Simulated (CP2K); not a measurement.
CP2K run on ReSe2 (P-1, 12 atoms in the cell): self-consistent single point.

Computed with LDA (Pade form), GPW, DZVP-MOLOPT-SR-GTH basis, GTH-PADE potentials (GTH_POTENTIALS) in CP2K.

```yaml
crystal:
  lattice:
    - [6.64418, 0.00000, 0.00000]
    - [-3.26857, 5.92411, 0.00000]
    - [-1.75558, -1.23030, 6.73390]
  atoms:
    - { symbol: Re, position: [0.06447, 0.31542, 0.49158] }
    - { symbol: Re, position: [0.93553, 0.68458, 0.50842] }
    - { symbol: Re, position: [0.48720, 0.29130, 0.49721] }
    - { symbol: Re, position: [0.51280, 0.70870, 0.50279] }
    - { symbol: Se, position: [0.25267, 0.38404, 0.22109] }
    - { symbol: Se, position: [0.74733, 0.61596, 0.77891] }
    - { symbol: Se, position: [0.72564, 0.34266, 0.25329] }
    - { symbol: Se, position: [0.27436, 0.65734, 0.74671] }
    - { symbol: Se, position: [0.22333, 0.10891, 0.71206] }
    - { symbol: Se, position: [0.77667, 0.89109, 0.28794] }
    - { symbol: Se, position: [0.75174, 0.13469, 0.68532] }
    - { symbol: Se, position: [0.24826, 0.86531, 0.31468] }
```

Reference input (self-consistent single point, DFT LDA (Pade form), GPW, DZVP-MOLOPT-SR-GTH basis, GTH-PADE potentials (GTH_POTENTIALS)): CUTOFF = 500 Ry; REL_CUTOFF = 40 Ry; KPOINTS/SCHEME = MONKHORST-PACK 3 3 3; XC_FUNCTIONAL = PADE; Re/BASIS_SET = DZVP-MOLOPT-SR-GTH-q15; Re/POTENTIAL = GTH-PADE-q15; Se/BASIS_SET = DZVP-MOLOPT-SR-GTH-q6; Se/POTENTIAL = GTH-PADE-q6; METHOD = GPW; EPS_DEFAULT = 1e-10; NGRIDS = 5; SCF_GUESS = ATOMIC. This run's input differs from it in these lines:

```diff
@@ -22,3 +22,3 @@
       SCF_GUESS ATOMIC
-      EPS_SCF 1E-6
+      EPS_SCF 0.1
       MAX_SCF 100
```

Log, with long lists cut:

```
 SCF WAVEFUNCTION OPTIMIZATION

  Step     Update method      Time    Convergence         Total energy    Change
     1 NoMix/Diag. 0.40E+00      -     1.30689361      -395.5655185641 -3.96E+02
     2 Broy./Diag. 0.40E+00      -     0.04036708      -394.5539061410  1.01E+00
  *** SCF run converged in     2 steps ***

  Overlap energy of the core charge distribution:               0.00000005828542
  Self energy of the core charge distribution:               -638.32947998732834
  Core Hamiltonian energy:                                    141.31611412117331
  Hartree energy:                                             153.13757560040094
  Exchange-correlation energy:                                -50.67811593348765

  Total energy:                                              -394.55390614095631

                     Mulliken Population Analysis

 #  Atom  Element  Kind  Atomic population                           Net charge
       1     Re       1         15.472830                             -0.472830
       2     Re       1         15.472831                             -0.472831
   [... lines left out ...]

 STRESS| Analytical stress tensor [bar]
 STRESS|                        x                   y                   z
 STRESS|      x       -8.61671940815E+04  -4.66641741025E+02  -1.76639297926E+03
 STRESS|      y       -4.66641741025E+02  -7.83983192883E+04  -8.01532851489E+02
 STRESS|      z       -1.76639297926E+03  -8.01532851489E+02  -3.52114755082E+04
 STRESS| 1/3 Trace                                            -6.65923296260E+04
```

The run met its very loose threshold after 2 iterations, against 15 in the reference run, so its density is not self-consistent and the shifts below are errors of stopping early. The final energy, evaluated after the SCF loop, is -393.8107 hartree, well above the total energy printed at the last step. Against the reference run this final free energy goes up by 21.1 meV/atom, the pressure goes from -7.34 to -6.66 GPa, the largest force goes from 0.871 to 0.425 eV/Å and the gap on the mesh goes from 1.185 to 1.247 eV.

The starting cell comes from a database of computed structures (which also holds hypothetical and non-ambient phases and stackings), without a prior relaxation at this level. Spin-orbit coupling is off. Values carry the incompleteness of an atom-centred basis. With a pressure of about -7 GPa the cell is away from its equilibrium volume at this level.
